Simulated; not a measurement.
## Response to strain in ZnSiP2

Take ZnSiP2 in the chalcopyrite structure (space group I-42d, No. 122; a = 5.306 Å, c = 10.380 Å) as the base. Axes: x, y, z lie along a, b, c of the conventional cell.

Strains are applied to the cell and any free atomic positions relax; under biaxial strain the out-of-plane vector relaxes too.

All numbers come from LDA/PAW, no spin-orbit coupling.

| biaxial strain, plane normal [001], relaxed out of plane (%) | band gap (eV) |
|---|---|
| 0 | 1.11 |
| 0.75 | 1.02 |
| 1.5 | ? |
| 2.25 | 0.86 |
| 3 | 0.79 |

Fit E_g = E₀ + Dε (ε in %) to the rows shown and predict the withheld row.

Least squares on the printed values gives E₀ = 1.10 eV, D = -107 meV per % of strain (largest residual 0.01 eV); this predicts 0.95 eV, and the run gives 0.94 eV, in agreement.

No phonon test of stability was made.
